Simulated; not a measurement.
# Mg, pressure series

Base system: Mg in the hcp (Mg type) structure (space group P6_3/mmc, No. 194).

```
Mg
1.0
    3.18645     0.00000     0.00000
   -1.59323     2.75955     0.00000
    0.00000     0.00000     5.22361
Mg
2
Cartesian
  0.00000   1.83970   3.91771
  1.59323   0.91985   1.30590
```

Cell and atoms are relaxed at each pressure.

Calculations: Kohn–Sham DFT with the PBE functional, run with PAW and 420 eV plane waves, no spin-orbit coupling.

Notes on the quantities. enthalpy: H = E + PV relative to the base's energy.

```json
[
 {"change": "base", "c/a ratio": "1.639", "lattice parameter a": "3.186 Å", "enthalpy": "–"},
 {"change": "pressure −2 GPa", "c/a ratio": "1.642", "lattice parameter a": "[?]", "enthalpy": "-0.30 eV/atom"},
 {"change": "pressure −1 GPa", "c/a ratio": "1.640", "lattice parameter a": "3.217 Å", "enthalpy": "-0.15 eV/atom"},
 {"change": "pressure 0.3 GPa", "c/a ratio": "1.639", "lattice parameter a": "[?]", "enthalpy": "+0.04 eV/atom"},
 {"change": "pressure 0.7 GPa", "c/a ratio": "1.639", "lattice parameter a": "[?]", "enthalpy": "+0.10 eV/atom"},
 {"change": "pressure 1.5 GPa", "c/a ratio": "1.638", "lattice parameter a": "3.147 Å", "enthalpy": "+0.21 eV/atom"},
 {"change": "pressure 3 GPa", "c/a ratio": "1.636", "lattice parameter a": "3.113 Å", "enthalpy": "+0.41 eV/atom"},
 {"change": "pressure 5 GPa", "c/a ratio": "1.634", "lattice parameter a": "3.074 Å", "enthalpy": "+0.68 eV/atom"},
 {"change": "pressure 7.5 GPa", "c/a ratio": "1.632", "lattice parameter a": "3.032 Å", "enthalpy": "+0.99 eV/atom"},
 {"change": "pressure 10 GPa", "c/a ratio": "1.630", "lattice parameter a": "2.996 Å", "enthalpy": "+1.29 eV/atom"}
]
```

### Question
Some entries are withheld; estimate them.

### Answer

- pressure −2 GPa, lattice parameter a: 3.252 Å
- pressure 0.3 GPa, lattice parameter a: 3.178 Å
- pressure 0.7 GPa, lattice parameter a: 3.167 Å

Load acts through the strain it causes; cell and atoms are relaxed under it. Whether these cells are dynamically stable was not tested. Competing high-pressure phases were not computed.
